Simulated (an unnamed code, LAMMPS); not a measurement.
# Electronic dielectric constant ε∞ of corundum Ga2O3 (metastable phase): levels of theory against measurement

Reference value: 3.83 (measured, temperature not stated, no zero-point or thermal correction, mean of the two values across and the one along c; as tabulated in Stokey et al. (2021), arXiv:2108.12058).

```json
[
 {"level (code)": "ionic model cherry1995 (shell model, LAMMPS)", "value": "2.16", "cell (Å³/atom)": "9.18", "difference (%)": "-44"},
 {"level (code)": "LDA (unnamed code)", "value": "4.32 ± 0.02", "cell (Å³/atom)": "9.41", "difference (%)": "+12.8"},
 {"level (code)": "PBE (unnamed code)", "value": "4.52 ± 0.02", "cell (Å³/atom)": "10.06", "difference (%)": "+18.0"},
 {"level (code)": "PBEsol (unnamed code)", "value": "4.44 ± 0.02", "cell (Å³/atom)": "9.71", "difference (%)": "+15.9"},
 {"level (code)": "r²SCAN (unnamed code)", "value": "4.00", "cell (Å³/atom)": "9.64", "difference (%)": "+4.4"}
]
```

Closest of the ranked levels: r²SCAN (+4.4 %). Among them ionic model cherry1995 (-44 %) misses by most.

The measured value isn't corrected to a static lattice, so vibrations enter the comparison. For crystals that are not cubic the mean over three axes is given.  A ± on a computed value is a rough bar: the spread of its extrapolation, a floor set from checks against published values, or a statistical error. Each level is taken at its own relaxed cell. Cutoffs differ between the levels. The unnamed code's density-functional and Hartree–Fock values are scalar-relativistic unless marked +SOC, with PAW data made under PBE.

Empirical potentials (ionic model cherry1995) are fitted to chosen data: where that held the value shown, agreement is built in, and what lay outside the fit can be far off.

Differences are worked out from the printed values.

The unnamed code is a program for electronic structure.
